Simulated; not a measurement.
```yaml
crystal:
  lattice:
    - [4.01162, 0.00000, 0.00000]
    - [0.00000, 4.01162, 0.00000]
    - [2.00581, -2.00581, 2.70791]
  atoms:
    - { symbol: Mg, position: [0.00000, 0.00000, 0.00000] }
    - { symbol: Se, position: [0.50000, 0.50000, 0.00000] }
```

No spin polarisation.

Computed with PBE, PAW, 420 eV (without spin-orbit coupling). Settings: 10×10×10 k-points, 0.05 eV Fermi–Dirac smearing.

### Question
Predict the smallest direct gap.

### Answer
2.07 eV.

### Question
What is the computed gap character?

### Answer
Indirect, Γ → M.

### Question
Predict the space group.

### Answer
I4/mmm (No. 139).

### Question
What mean in-plane stress (compression positive) does the calculation give?

### Answer
-3.1 GPa.

The cells carry an imposed strain or load. Whether these cells are dynamically stable was not tested. The cell was made from MgSe in the rock salt structure (space group Fm-3m, No. 225) by this change: biaxial strain +3.00 %, plane normal [001], relaxed out of plane.
